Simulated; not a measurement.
## By hand: energy change from cell B to cell A (1 Mg replaced by Ca, in a slab cell with eight atoms a plane)

This concerns the energy change from cell B to cell A (1 Mg replaced by Ca, in a slab cell with eight atoms a plane). Reaction: cell B + Ca (fcc) → cell A + Mg (hcp). A negative value means that the right-hand side lies lower.

A: a slab of MgO (rock salt, Fm-3m) cut along (100), 48 atoms, oblique cell of 6.02 × 8.51 Å (36.2 Å²), symmetry P4mm within 0.02 Å, 11.0 Å thick under 16 Å of vacuum, in-plane vectors held at the crystal's; planes from bottom to top: Mg4O4 × 5 | CaMg3O4, its two faces unlike (dipole correction applied); added, foreign or displaced atoms, above the top plane: Ca bound to 5 O at 2.23–2.50 Å; spin state with PBE: run without spin.

B: a slab of MgO (rock salt, Fm-3m) cut along (100), 48 atoms, oblique cell of 6.02 × 8.51 Å (36.2 Å²), symmetry P4/nmm within 0.02 Å, 10.7 Å thick under 16 Å of vacuum, in-plane vectors held at the crystal's; planes from bottom to top: Mg4O4 × 6; all atoms within 0.5 Å of the crystal's sites, so no reconstruction; spin state with PBE: run without spin.

The program with PAW potentials; structures come from PBE relaxations, nuclei static, no net charge. The program runs with its default PAW set. Other levels take these structures. The lattices are those relaxed with PBE, so at other levels the solids can be strained, which adds to the spread. Larger cells are relaxed from a start prepared with the learned potential CHGNet, on a coarser mesh till forces fall under 0.03 eV/Å, which some starts already meet. A dispersion term (D3(BJ), or D4 for r2SCAN) was computed beside these levels and is taken off wherever the name lacks it. The PAW files were made for PBE and serve at the other functionals too. Space groups of crystals are read within 0.01 Å. Cell A has symmetry P4mm within 0.02 Å and got no random move, so less symmetric positions, which may lie lower, weren't tried.

Total energies of the cells in eV, at zero smearing width. They compare only within one column; the weights balance every element.

```csv
cell,atoms,weight,PBE,LDA
A: MgO(100) slab with Ca,48,+1,-59748.85342,-58906.74697
B: MgO(100) slab,48,−1,-59855.33974,-59034.94254
Mg (hcp),2,+1/2,-3847.60604,-3803.18790
Ca (fcc),1,−1,-1816.86108,-1772.58111
```

PBE: (-59748.85342) − (-59855.33974) + 1/2 × (-3847.60604) − (-1816.86108) = -0.456 eV.

LDA: (-58906.74697) − (-59034.94254) + 1/2 × (-3803.18790) − (-1772.58111) = -0.817 eV.

What follows from the PBE value: Per mole of the reaction as written, -0.456 eV × 96.485 = -44.0 kJ.
